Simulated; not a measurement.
Take Au in the fcc (Cu type) structure (space group Fm-3m, No. 225; relaxed with 0.1 eV smearing) as the base.

```xyz
1
Lattice="0.0000 2.0789 2.0789 2.0789 0.0000 2.0789 2.0789 2.0789 0.0000" Properties=species:S:1:pos:R:3 pbc="T T T"
Au     0.0000     0.0000     0.0000
```

Cartesian axes are those of the cell as printed.

Computed with PBE, spin-orbit coupling left out.

One thing is altered: a pure shear with ε_xy = ε_yx = 0.0029; the atoms relax in the strained cell.

Task: Estimate the effect on the stress.

Result: The stress (xx, yy, zz, yz, xz, xy; compression positive) amounts to (0.0, 0.0, 0.0, 0.0, 0.0, -0.1) GPa.

Stability against distortions was not tested.
